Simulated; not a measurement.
# SiS2: response to strain

The parent structure is SiS$_{2}$ (space group Ibam, No. 72; made of chains).

```
SiS2
1.0
   -2.90154     4.94591     2.77276
    2.90154    -4.94591     2.77276
    2.90154     4.94591    -2.77276
S Si
4 2
Direct
  0.88521   0.80033   0.68554
  0.38521   0.69967   0.08488
  0.61479   0.30033   0.91512
  0.11479   0.19967   0.31446
  0.75000   0.75000   0.00000
  0.25000   0.25000   0.00000
```

Cartesian axes are those of the cell as printed.

Strains are applied to the cell and any free atomic positions relax; under biaxial strain the out-of-plane vector relaxes too; under stress the whole cell relaxes.

Method: r2SCAN/PAW, no SOC.

Notes on the quantities. pressure: mean of the normal stresses, compression positive.

| change | smallest direct gap | pressure | band gap |
|---|---|---|---|
| base | 3.61 eV | 0.0 GPa | 3.31 eV |
| biaxial strain −3.58 %, plane normal [001], relaxed out of plane | – | 0.4 GPa | – |
| biaxial strain −0.89 %, plane normal [001], relaxed out of plane | 3.58 eV | 0.08 GPa | 3.28 eV |
| isotropic strain +5.36 % | (withheld) | -2.20 GPa | (withheld) |
| uniaxial strain ε_xx = −4.71 % | 3.58 eV | 0.24 GPa | 3.20 eV |
| uniaxial strain ε_zz = −1.13 % | 3.59 eV | 0.49 GPa | 3.28 eV |
| uniaxial strain ε_zz = +1.46 % | 3.62 eV | -0.62 GPa | 3.33 eV |
| uniaxial stress, 8 GPa compression along z | 3.56 eV | – | 3.12 eV |

Some entries are withheld; estimate them.


- isotropic strain +5.36 %, smallest direct gap: 3.80 eV
- isotropic strain +5.36 %, band gap: 3.52 eV

A biaxial case was relaxed in a doubled cell and then solved in the primitive one. Stability under load was not tested beyond the relaxation. The final runs are not spin-polarised. No dispersion term is included, though the crystal is made of layers, chains or molecules, so its spacings can come out too wide.
